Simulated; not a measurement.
A 48-atom cell of P on the S site in monolayer 1H MoS2, charge 0, off equilibrium (a step of a relaxation). Calculation: PBE, PAW (plane waves to 420 eV). 3×3×1 Γ-centred k-points, spin-polarised from a moment of 1 μB. The relaxation began from host sites, with small random moves.

```
48
Lattice="12.739 0.000 0.000 -6.369 11.032 0.000 0.000 0.000 20.000" Properties=species:S:1:pos:R:3 pbc="T T T"
Mo     0.058     1.854    10.005
P      1.561     0.970    11.567
S      1.540     0.946     8.447
Mo    -1.586     4.593     9.995
S     -0.016     3.620    11.554
S     -0.004     3.674     8.445
Mo    -3.183     7.347     9.995
S     -1.588     6.436    11.570
S     -1.588     6.443     8.437
Mo    -4.817    10.142    10.034
S     -3.164     9.249    11.568
S     -3.190     9.200     8.441
Mo     3.155     1.873     9.961
S      4.738     0.959    11.541
S      4.776     0.923     8.445
Mo     1.631     4.625    10.037
S      3.178     3.712    11.514
S      3.177     3.680     8.433
Mo     0.005     7.356    10.007
S      1.593     6.439    11.571
S      1.600     6.436     8.442
Mo    -1.632    10.068     9.995
S     -0.006     9.187    11.561
S      0.000     9.194     8.428
Mo     6.373     1.846     9.997
S      7.958     0.911    11.564
S      7.962     0.928     8.440
Mo     4.772     4.593     9.993
S      6.378     3.680    11.563
S      6.368     3.669     8.435
Mo     3.178     7.354    10.006
S      4.786     6.437    11.562
S      4.785     6.438     8.436
Mo     1.595    10.121    10.001
S      3.187     9.197    11.571
S      3.181     9.201     8.439
Mo     9.557     1.831     9.995
S     11.141     0.875    11.602
S     11.149     0.913     8.443
Mo     7.959     4.589    10.003
S      9.560     3.671    11.564
S      9.560     3.680     8.432
Mo     6.377     7.352    10.002
S      7.955     6.441    11.565
S      7.961     6.427     8.435
Mo     4.770    10.105     9.941
S      6.380     9.174    11.507
S      6.361     9.192     8.440
```

Q: Which atoms (counted from 1) feel the largest forces, and how much energy is released by the end of this relaxation?

A: 
| atom | Fx | Fy | Fz | size (eV/Å) |
|---|---|---|---|---|
| Mo1 | -2.05 | -0.61 | 0.01 | 2.14 |
| Mo16 | -1.35 | -0.29 | -1.10 | 1.77 |
| Mo22 | 1.12 | 1.33 | 0.05 | 1.75 |
| Mo46 | -0.02 | -0.02 | 1.53 | 1.53 |
| Mo10 | 0.78 | -0.17 | -0.80 | 1.13 |
Relaxation lowers the energy by 0.48 eV.
